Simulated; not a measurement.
Starting structure for O on the 1x1 (0001) surface of W2C (cut with top plane 3 W), one in a 1x1 cell, started at the site 'hollow W-W-W over C at depth 3.5 Å'.

Host crystal: W2C, a metal or without a clear band gap (PBE).

```
CELL_PARAMETERS angstrom
      5.24244     0.00000     0.00000
     -2.62122     4.54009     0.00000
      0.00000     0.00000    26.50000
ATOMIC_POSITIONS crystal
  W  0.00000 0.68516 0.36822
  W  0.31484 0.31484 0.36822
  W  0.68516 0.00000 0.36822
  C  0.33333 0.66667 0.40871
  C  0.66667 0.33333 0.40871
  W  0.00000 0.33102 0.45508
  W  0.33102 0.00000 0.45508
  W  0.66898 0.66898 0.45508
  C  0.00000 0.00000 0.50000
  W  0.00000 0.66898 0.54492
  W  0.33102 0.33102 0.54492
  W  0.66898 0.00000 0.54492
  C  0.33333 0.66667 0.59129
  C  0.66667 0.33333 0.59129
  W  0.00000 0.31484 0.63178
  W  0.31484 0.00000 0.63178
  W  0.68516 0.68516 0.63178
  O  0.00000 0.00000 0.69443
```

Computed with PBE (plane waves to 420 eV, PAW).

Set-up: 18 atoms, 7.0 Å thick at the start under the adsorbate (thin: gaps and levels are the slab's own); mesh 6x6x1; 0.1 eV smearing; dipole correction on; 8 atoms held, the rest relaxed; held to the start's symmetry, so lower structures may exist; no spin, no spin-orbit, no U, no dispersion correction. Held atoms (counted from 1): 1, 2, 3, 4, 5, 6, 7, 8.

### Question
Which atoms move most when this structure relaxes, how far, and what energy is gained?

### Answer
the energy falls by 1.37 eV. At the end it is bonded to 3 W. In PBE it is, or lies within 0.03 eV of, the lowest of the starts that converged. Moves over a fifth of the largest (Å, atoms counted from 1):

| atom | Δx | Δy | Δz |
|---|---|---|---|
| O18 | 0.00 | 0.00 | -0.50 |

Path of the relaxation:

| step | E − E_final (eV) | largest force component (eV/Å) |
|---|---|---|
| 1 | 1.374 | 4.746 |
| 2 | 0.411 | 2.873 |
| 3 | 0.051 | 0.462 |
| 4 | 0.016 | 0.240 |
| 5 | 0.000 | 0.046 |
| 6 | 0.000 | 0.009 |
